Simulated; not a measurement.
A self-consistent single point of MnTlCl3 (P4mm, 5 atoms in the cell) with the unnamed code.

Method: PBEsol, default PAW files made with PBE (plane waves; the unnamed code).

The change in words: lattice scaled by 0.98; basis.ecutrho_ratio: default → 5. Reference geometry:
```
MnTlCl3
1.0
    5.04392     0.00000     0.00000
    0.00000     5.04392     0.00000
    0.00000     0.00000     5.04392
Mn Tl Cl
1 1 3
Direct
  0.50000   0.50000   0.50991
  0.00000   0.00000   0.00000
  0.00000   0.50000   0.50000
  0.50000   0.00000   0.50000
  0.50000   0.50000   0.00000
```
Moments meant for the start (each program seeds them in its own way; μB, in the order of the atoms Mn Tl Cl Cl Cl): 4.0 0.0 0.0 0.0 0.0.

Reference input (self-consistent single point, DFT, PBEsol, plane waves, default PAW files made with PBE): basis.ecutwfc = 420 eV; kpoints.mp_grid.grid = 3 3 3; hamiltonian.xc = pbesol; hamiltonian.pseudopotentials = {kind: paw} (the program's default PAW files); magnetization.spin_polarized = true; scf.occupations.method = fermi_dirac; scf.occupations.width = 0.01 eV. This run's input differs from it in these lines:

Unnamed-code input:
```diff
@@ -2,13 +2,14 @@
   lattice:
-    - [5.043924, 0.000000, 0.000000]
-    - [0.000000, 5.043924, 0.000000]
-    - [0.000000, 0.000000, 5.043924]
+    - [4.943046, 0.000000, 0.000000]
+    - [0.000000, 4.943046, 0.000000]
+    - [0.000000, 0.000000, 4.943046]
   atoms:
-    - { symbol: Mn, position_ang: [2.521962, 2.521962, 2.571962], spin: 4.0 }
+    - { symbol: Mn, position_ang: [2.471523, 2.471523, 2.520523], spin: 4.0 }
     - { symbol: Tl, position_ang: [0.000000, 0.000000, 0.000000] }
-    - { symbol: Cl, position_ang: [0.000000, 2.521962, 2.521962] }
-    - { symbol: Cl, position_ang: [2.521962, 0.000000, 2.521962] }
-    - { symbol: Cl, position_ang: [2.521962, 2.521962, 0.000000] }
+    - { symbol: Cl, position_ang: [0.000000, 2.471523, 2.471523] }
+    - { symbol: Cl, position_ang: [2.471523, 0.000000, 2.471523] }
+    - { symbol: Cl, position_ang: [2.471523, 2.471523, 0.000000] }
 basis:
   ecutwfc: 420.0
+  ecutrho_ratio: 5
 kpoints:
```

Log, with long lists cut:

```
SCF iter   1: F=—  HF=-18353.806072 eV  |F-HF|=—  |Δ(HF+E_count)|=         —  Δρ=7.56e-2 (↑7.56e-2 ↓2.94e-2)  dr2=1.31e1  dr2_m=9.93e-1  M=5.000 μB ∫|m|=5.000 μB  β_m=0.30  ethr=3.10e-3  ⟨swp⟩=6.8  Hψ=1567  notcnv=0
Mixer restart at iter 1: flushing history
all-band conjugate gradients solve this SCF's bands
preconditioner: auto → Resta (q_TF=auto, 2.347 Å⁻¹)
   [... lines left out ...]
SCF iter   9: F=—  HF=-18351.660099 eV  |F-HF|=—  |Δ(HF+E_count)|=   5.63e-7  Δρ=6.89e-6 (↑1.94e-6 ↓6.89e-6)  dr2=1.15e-7  dr2_m=1.07e-8  M=5.000 μB ∫|m|=5.000 μB  β_m=0.99  ethr=9.74e-10  ⟨swp⟩=2.2  Hψ=607  notcnv=0  defer=19
SCF iter  10: F=-18351.660099 eV  HF=-18351.660099 eV  |F-HF|=1.09e-9  |Δ(HF+E_count)|=   3.13e-8  Δρ=7.63e-7 (↑7.63e-7 ↓6.68e-7)  dr2=3.97e-9  dr2_m=1.81e-11  M=5.000 μB ∫|m|=5.000 μB  ethr=2.04e-10  ⟨swp⟩=8.5  Hψ=1622  notcnv=0
SCF 1 converged in 10 iterations: F = -18351.660099 eV  dr2 = 3.97e-9
Magnetization: 5.0000 μB (27.0000 up, 22.0000 down)
Absolute magnetization: 5.0000 μB (∫|ρ↑−ρ↓|, with the PAW one-centre terms)
Spin contamination: 0.0067 ħ² per cell (⟨S²⟩ above its minimum at these occupations)
Per-site moments (μB) at R_I (Å): [(4.273030000283197, 0.9992907375000001), (0.003565197826723378, 1.4417953053557784), (0.08156927107233512, 1.0197035826303793), (0.08156927107233292, 1.0197035826303793), (0.0801615605407258, 0.9992907375000001)]
Free energy (F): -18351.660099 eV
Internal energy: -18351.660099 eV  (E = F + TS)
E sigma→0 (E₀):  -18351.660099 eV
Fermi energy:    6.634824 eV
--- Forces (eV/Å), atoms counted from 1 ---
  atom   1  Mn     0.00000000     0.00000000    -0.12526930
  atom   2  Tl    -0.00000000     0.00000000     0.01021444
   [... lines left out ...]
  atom   5  Cl     0.00000000     0.00000000     0.15145077
--- Stress (GPa, compression-positive) ---
        0.126856       0.000000      -0.000000
        0.000000       0.126856       0.000000
       -0.000000       0.000000       0.235121
  P = ⅓ Tr σ = 0.1629 GPa (1.629 kbar)
  The stress holds the Pulay correction. Without it, at fixed plane waves, as pw.x and ABINIT print it: P = 0.1443 GPa
```

The run converged in 10 iterations. Against the reference run the free energy falls by 9.4 meV/atom, the pressure goes from -2.02 to 0.16 GPa, the largest force goes from 0.082 to 0.151 eV/Å, the gap on the mesh goes from 1.625 to 1.359 eV and the size of the net moment stays at 1.00 μB/atom.

The starting cell comes from a database of computed structures (which also holds hypothetical and non-ambient phases and stackings), without a prior relaxation at this level. Its lattice was rescaled by up to half a per cent. One atom was moved a little off its site on purpose. For this run, on top of that: lattice scaled by 0.98. Spin-orbit coupling is off. With one magnetic atom in the cell only a parallel order is possible. The unnamed code's pressure includes its estimate of the finite-basis (Pulay) stress.
